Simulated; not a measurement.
The reference is PbTiO₃ in the cubic perovskite structure (space group Pm-3m, No. 221; a = 3.919 Å). Axes: x, y, z lie along the cube axes.

Calculations: PBEsol (PAW; 420 eV plane waves; no spin-orbit coupling).

Strains are applied to the cell and any free atomic positions relax; under biaxial strain the out-of-plane vector relaxes too; under stress the whole cell relaxes.

One change was made to it. Results:

The energy increases by 0.6 meV/atom; the band gap shrinks by 0.04 eV to 1.53 eV.

### Question
Name the change that was made.
(A) biaxial strain −2.78 %, plane normal [110], relaxed out of plane
(B) uniaxial stress, 5 GPa tension along x
(C) biaxial strain −3.61 %, plane normal [001], relaxed out of plane
(D) uniaxial strain ε_zz = −0.68 %

### Answer
D, uniaxial strain ε_zz = −0.68 %. For comparison, the energy relative to the base in the other runs: biaxial strain −2.78 %, plane normal [110], relaxed out of plane gives +22 meV/atom; biaxial strain −3.61 %, plane normal [001], relaxed out of plane gives +38 meV/atom; uniaxial stress, 5 GPa tension along x gives +4.4 meV/atom.

Spin-orbit coupling, missing from the scalar runs, can matter with Pb. Stability under load was not tested beyond the relaxation. The final runs are not spin-polarised. Many cubic perovskites are stable only at high temperature; tilts and polar distortions were not tested. This is not the structure that PbTiO3 has at room temperature and ambient pressure.
